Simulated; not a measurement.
```
CELL_PARAMETERS angstrom
      3.78254     0.00000     0.00000
      0.00000     3.78254     0.00000
      1.89127    -1.89127     4.80751
ATOMIC_POSITIONS crystal
  Ti 0.00000 0.00000 0.00000
  Ti 0.25000 0.25000 0.50000
  O  0.04285 0.45715 0.91430
  O  0.79285 0.20715 0.41430
  O  0.20715 0.79285 0.58570
  O  0.45715 0.04285 0.08570
```

Space group of this cell: I4_1/amd, anatase. The cell is taken as given; by r2SCAN its mean pressure is -1.2 GPa.

These are r2SCAN (plane waves, PAW) values and carry that method's errors.

The current runs along the normal of the first two printed vectors; no spin-orbit coupling. Scaled by the factor s: all lengths (ions clamped). The meshes follow the cell: 10×10×10 and 8×8 across at s = 0.98, 8×8×8 and 8×8 across at s = 1.00, 8×8×8 and 8×8 across at s = 1.02. The band gaps are read between the states on the first of these meshes, so they can miss the true band edges slightly.

```csv
s,mean pressure (GPa),band gap (eV)
0.98,14.1,2.70
1.00,-1.2,2.56
1.02,-12.9,?
```

Q: Take the slope of the band gap against ln s from the two given rows, extrapolate to s = 1.02, and say what the run there gives.

A: Slope = (2.70 − 2.56) / ln 0.98 = -6.93 eV. The line gives 2.56 + (-6.93) × ln 1.02 = 2.42 eV. The run gives 2.39 eV, 0.03 eV under the line. The gap keeps falling as the cell expands, but so small a departure can't be safely read as curvature, since the mesh differs between the two rows that set the slope.
